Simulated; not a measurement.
Input of the mobility step, r2SCAN, finite-displacement electron-phonon coupling, linearised Boltzmann equation, Si (Fd-3m). Condition of this run: hydrostatic pressure -5 GPa (the target of the relaxation).

Input:
```
crystal:
  lattice:
    - [0.0, 2.775609627, 2.775609627]
    - [2.775609627, 0.0, 2.775609627]
    - [2.775609627, 2.775609627, 0.0]
  atoms:
    - { symbol: Si, position: [0.0, 0.0, 0.0] }
    - { symbol: Si, position: [0.25, 0.25, 0.25] }
kpoints:
  mp_grid: { grid: [8, 8, 8] }
hamiltonian:
  xc: r2scan
  pseudopotentials: { kind: paw }
scf:
  occupations: { method: fixed }
phonons:
  supercell: [4, 4, 4]
  carrier_mobility: { temperatures: [150, 200, 250, 300, 350, 400, 500, 600] }
```

An excerpt of its output:

```
--- Carrier mobility (electrons): potentials and phonons of a 4×4×4 supercell ---
  scattering by the run's harmonic phonons alone; scattering by impurities, by other carriers and their screening is left out, and so is spin–orbit coupling
  band edge at 6.3433 eV
  valley at (0.0000 0.4184 0.4184), 6 points alike, 0.00 meV above the edge
  a displaced site's charge and quadrupole, each over the dielectric constant: up to 0.000 e and 0.592 e·Å; the charges' sum missed by 0.098 e
  the run chose the mesh 98×98×98 (1.5 steps from a valley's bottom to the thermal energy of 150 K, as the couplings on a denser one leave too little of the memory); type phonons.carrier_mobility.mesh for another
  mobility, cm²/(V·s), of a tensor a third of its trace; what the velocities' spread within the cells of the mesh adds; mean energy transported, in kT; Lorenz number, in (k/e)²:
           mesh  steps/k_T     T (K)         cm⁻³     solution         MRTA        SERTA  in cells    energy    Lorenz
       98×98×98       1.50    150.00          few     6.2964e3     6.2650e3     5.9556e3    7.22 %     1.803     1.302
       98×98×98       1.73    200.00          few     3.2702e3     3.2580e3     3.1188e3    5.56 %     1.722     1.190
       98×98×98       1.94    250.00          few     1.9375e3     1.9320e3     1.8602e3    4.59 %     1.671     1.197
       98×98×98       2.12    300.00          few     1.2658e3     1.2630e3     1.2214e3    3.95 %     1.643     1.240
       98×98×98       2.29    350.00          few     8.8746e2     8.8586e2     8.5945e2    3.48 %     1.627     1.288
       98×98×98       2.45    400.00          few     6.5493e2     6.5394e2     6.3604e2    3.13 %     1.618     1.331
       98×98×98       2.74    500.00          few     3.9683e2     3.9638e2     3.8691e2    2.62 %     1.610     1.405
       98×98×98       3.00    600.00          few     2.6466e2     2.6442e2     2.5876e2    2.27 %     1.610     1.471
       49×49×49       0.75    150.00          few     6.5709e3     6.5404e3     6.4137e3   27.78 %     1.759     1.293
       49×49×49       0.87    200.00          few     3.3406e3     3.3287e3     3.2632e3   21.90 %     1.698     1.190
       49×49×49       0.97    250.00          few     1.9601e3     1.9548e3     1.9183e3   18.30 %     1.657     1.199
       49×49×49       1.06    300.00          few     1.2744e3     1.2716e3     1.2493e3   15.82 %     1.633     1.243
       49×49×49       1.15    350.00          few     8.9109e2     8.8955e2     8.7476e2   14.00 %     1.620     1.290
       49×49×49       1.23    400.00          few     6.5656e2     6.5560e2     6.4521e2   12.59 %     1.613     1.332
       49×49×49       1.37    500.00          few     3.9718e2     3.9674e2     3.9092e2   10.57 %     1.608     1.405
       49×49×49       1.50    600.00          few     2.6471e2     2.6447e2     2.6084e2    9.19 %     1.608     1.471
  SERTA leaves out what is scattered into a state
  not converged in the mesh: from the mesh of half the divisions the mobility moves by up to 4.36 %; 7.2 % of it stand in the velocities' spread within the cells; MRTA moves by up to 4.40 %
  the changes of the potential over all sites missed a rigid shift's by 0.00 % (the site terms' by 0.02 %, the kinetic term's by 0.02 %)
  the long waves of the potentials, up to 0.490 1/Å, are read off 3 elongated supercells
  the phonons are corrected at the wavevectors of the elongated supercells: the repeat alone misses a frequency there by up to 7.58 %, and what leaves one of them out by up to 4.50 %
```

Scattering by harmonic phonons alone: no impurities, screening or carrier-carrier scattering, bands fixed at 0 K. From a coarser fine mesh the values given move by up to 4 %. The mesh was bound by memory.
